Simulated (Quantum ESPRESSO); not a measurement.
**Short convergence ladders for CsPbBr3 (P4mm, 5 atoms in the cell)**

```
CsPbBr3
1.0
    5.84065     0.00000     0.00000
    0.00000     5.84065     0.00000
    0.00000     0.00000     5.84065
Cs Pb Br
1 1 3
Direct
  0.00000   0.00000   0.00856
  0.50000   0.50000   0.50000
  0.50000   0.00000   0.50000
  0.00000   0.50000   0.50000
  0.50000   0.50000   0.00000
```

Base method: LDA (PW92), PseudoDojo standard norm-conserving (LDA) pseudopotentials (plane waves; Quantum ESPRESSO 7.5).

Base settings: ecutwfc = 60 Ry; occupations = smearing; smearing = fermi-dirac; degauss = 0.000734986 Ry; potentials = {Cs: Cs.upf, Pb: Pb.upf, Br: Br.upf}; K_POINTS = automatic 2 2 2 0 0 0; conv_thr = 1e-10 Ry.

The count of work is k-points × plane waves × bands × iterations; it is no time. Core times come from one kind of shared machine, to one figure; runs under 30 s give none.

**The cutoff for other potential files**

Level: DFT, LDA (PZ), plane waves, PSlibrary ultrasoft (LDA) pseudopotentials.

In this ladder: pseudopotentials = {Cs: Cs.pz-spn-rrkjus_psl.1.0.0.UPF, Pb: Pb.pz-dn-rrkjus_psl.1.0.0.UPF, Br: Br.pz-n-rrkjus_psl.1.0.0.UPF}. Moved along: ecutrho.

The second cell is the first with its lattice scaled by 0.98.

The mesh stays at the base's, so the ladder's end is converged at best in this setting alone.

Only quantities that move along the ladder and can be compared are tabulated; the gap is left out on so coarse a mesh.

```tsv
ecutwfc	free energy less the last step's (meV/atom)	energy of the compressed cell less the first (meV/atom)	pressure (GPa)	count of work / last	core time / last (rough)
25 Ry	5316.76	64.02	-90.72	0.11	–
30 Ry	1376.49	11.08	-31.42	0.17	0.1
38 Ry	109.51	24.49	-2.91	0.25	0.2
47 Ry	28.11	22.27	0.61	0.30	0.3
55 Ry	22.56	22.22	0.42	0.36	0.3
66 Ry	6.83	22.21	0.47	0.54	0.5
82 Ry	2.44	22.22	0.63	0.70	0.7
110 Ry	0.00	22.25	0.62	1.0	1
```

Coarsest ecutwfc that holds the free energy within 5 meV/atom of the last step, with all finer ones: 82 Ry; the step before is off by 6.8 meV/atom.

Coarsest ecutwfc that holds the pressure within 0.05 GPa of the last step, with all finer ones: 82 Ry; the step before is off by 0.15 GPa.

Coarsest ecutwfc that holds the energy of the compressed cell less the first within 2 meV/atom of the last step, with all finer ones: 47 Ry, at 0.30 of the last step's count of work and about 0.3 of the last step's time; the step before is off by 2.2 meV/atom.

At the lowest cutoff the pressure lies 91.3 GPa under the last step's, the usual sign of Pulay stress in an incomplete plane-wave basis.

**The cutoff for other potential files**

Level: DFT, LDA (PZ), plane waves, GBRV 1.5 ultrasoft (LDA) pseudopotentials.

In this ladder: pseudopotentials = {Cs: cs_lda_v1.uspp.F.UPF, Pb: pb_lda_v1.uspp.F.UPF, Br: br_lda_v1.4.uspp.F.UPF}. Moved along: ecutrho.

The second cell is the first with its lattice scaled by 0.98.

The mesh stays at the base's, so the ladder's end is converged at best in this setting alone.

Only quantities that move along the ladder and can be compared are tabulated; the gap is left out on so coarse a mesh.

```tsv
ecutwfc	free energy less the last step's (meV/atom)	energy of the compressed cell less the first (meV/atom)	pressure (GPa)	count of work / last
18 Ry	412.00	18.51	-8.62	0.11
22 Ry	59.17	24.32	-1.22	0.14
28 Ry	6.85	20.93	0.48	0.21
34 Ry	4.01	21.08	0.55	0.28
40 Ry	3.27	20.99	0.54	0.36
48 Ry	1.83	21.01	0.55	0.46
60 Ry	1.37	21.01	0.55	0.65
80 Ry	0.00	21.00	0.56	1.0
```

Coarsest ecutwfc that holds the energy of the compressed cell less the first within 0.5 meV/atom of the last step, with all finer ones: 28 Ry, at 0.21 of the last step's count of work; the step before is off by 3.3 meV/atom.

Coarsest ecutwfc that holds the pressure within 0.1 GPa of the last step, with all finer ones: 28 Ry, at 0.21 of the last step's count of work; the step before is off by 1.8 GPa.

State of the free energy at the end of the ladder: still drifting one way, by 1.8 meV/atom over the last two steps, so the last step is no safe reference.

At the lowest cutoff the pressure lies 9.2 GPa under the last step's, the usual sign of Pulay stress in an incomplete plane-wave basis.

**The relaxed cell against the cutoff**

On CsPbBr3 (Pm-3m, 5 atoms in the cell): atoms on their sites.

In this ladder: calculation = vc-relax; tprnfor = default; tstress = default.

The mesh stays at the base's, so the ladder's end is converged at best in this setting alone.

Only quantities that move along the ladder and can be compared are tabulated; the gap is left out on so coarse a mesh.

```csv
ecutwfc,relaxed volume (Å³/atom),relaxation steps,core time / last (rough)
30 Ry,31.149,6,–
36 Ry,36.000,4,–
42 Ry,39.181,4,0.2
51 Ry,40.780,5,0.2
60 Ry,40.829,5,0.3
72 Ry,40.832,5,0.4
90 Ry,40.832,5,0.6
120 Ry,40.832,5,1
```

Coarsest ecutwfc that holds the relaxed volume within 0.041 Å³/atom of the last step, with all finer ones: 60 Ry, at about 0.3 of the last step's time; the step before is off by 0.052 Å³/atom.

At the lowest cutoff the cell relaxes to a volume 24 % smaller than at the highest.

On the base run: the starting cell has typed, rounded lattice constants, without a prior relaxation at this level. Its lattice was rescaled by up to half a per cent. One atom was moved a little off its site on purpose.
